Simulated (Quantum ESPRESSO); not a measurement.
## Relaxation of cell and atoms of NiS (P6_3/mmc, 4 atoms in the cell) at several settings

```
NiS
1.0
    3.43867     0.00000     0.00000
   -1.71934     2.97798     0.00000
    0.00000     0.00000     5.18159
Ni S
2 2
Direct
  0.00000   0.00000   0.50000
  0.00000   0.00000   0.00000
  0.33333   0.66667   0.75000
  0.66667   0.33333   0.25000
```

Base: LDA (PZ), PSlibrary PAW (LDA) pseudopotentials run with Quantum ESPRESSO. Its settings: ecutwfc = 50 Ry; ecutrho = 300 Ry; occupations = smearing; smearing = gauss; degauss = 0.0099958 Ry; potentials = {Ni: Ni.pz-n-kjpaw_psl.1.0.0.UPF, S: S.pz-n-kjpaw_psl.1.0.0.UPF}; K_POINTS = automatic 8 8 5 0 0 0; conv_thr = 1e-10 Ry. Starting volume 13.27 Å³ per atom.

Each line gives the change from the base single point and the result:

- calculation: scf → vc-relax; tprnfor: true → default; tstress: true → default; press: default → 100 kbar: pressure 9.56 GPa; final cell a = b = 3.324 Å, c = 4.943 Å, α = β = 90.00°, γ = 120.00°; final volume per atom 11.82 Å³; relaxation steps 6; free energy against the base single point -7.1 meV/atom.
- calculation: scf → vc-relax; tprnfor: true → default; tstress: true → default; ecutwfc: 50 Ry → 30 Ry; ecutrho: 300 Ry → 180 Ry: pressure -3.69 GPa; final cell a = b = 3.3620 Å, c = 5.0164 Å, α = β = 90.00°, γ = 120.00°; final volume per atom 12.28 Å³; relaxation steps 5; free energy against the base single point 42.3 meV/atom (a difference between two cutoffs: the rise comes from the smaller basis, while the relaxation itself lowers the energy).

The plane-wave set is held fixed while the cell changes, and the pressure and free energy printed are from a last single point with the set rebuilt for the final cell. The pressure therefore misses its target (100 kbar in the first run, zero in the second), most at 30 Ry, where the basis is far from converged. The final cells and the small energy change of the first run carry this basis error too.

The starting cell comes from a database of computed structures (which also holds hypothetical and non-ambient phases and stackings), without a prior relaxation at this level. Spin polarisation is off, so a magnetic state, if there is one, cannot be reached.
